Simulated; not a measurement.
**A computed series for TiNi: response to strain and stress**

The parent structure is TiNi (4 atoms a cell; orthorhombic Cmcm, the B33 structure, into which the monoclinic P2_1/m martensite cell, B19′, relaxed in this calculation; not spin-polarised; relaxed with 0.1 eV smearing).

```
CELL_PARAMETERS angstrom
      2.88426     0.00000     0.00003
      0.00000     3.97343     0.00000
     -1.44117     0.00000     4.64052
ATOMIC_POSITIONS crystal
  Ti 0.64336 0.75000 0.78684
  Ti 0.35664 0.25000 0.21316
  Ni 0.91552 0.75000 0.33094
  Ni 0.08448 0.25000 0.66906
```

Cartesian axes are those of the cell as printed.

Atoms relax in every strained cell; under biaxial strain the out-of-plane vector relaxes, under stress the whole cell.

Calculations: PBEsol (PAW, without spin-orbit coupling).

Candidates:
(a) uniaxial strain ε_zz = −1.86 %
(b) isotropic strain −1.04 %
(c) strain tensor (xx, yy, zz, yz, xz, xy) = (−0.87, +0.84, −0.49, +0.36, +0.15, −0.26) %

Notes on the quantities. energy relative to the base: free energy F.

Q: Order them by energy relative to the base, highest first.

A: (b) isotropic strain −1.04 % (+7.1 meV/atom), (a) uniaxial strain ε_zz = −1.86 % (+4.0 meV/atom), (c) strain tensor (xx, yy, zz, yz, xz, xy) = (−0.87, +0.84, −0.49, +0.36, +0.15, −0.26) % (+0.9 meV/atom)

The parent and all strained cells use the same 20×14×12 k-mesh. Relaxations keep the symmetry of their start, so a distortion to a lower symmetry or another phase is not found. The seeded moments were lost for the base. Run without spin polarisation: TiNi.
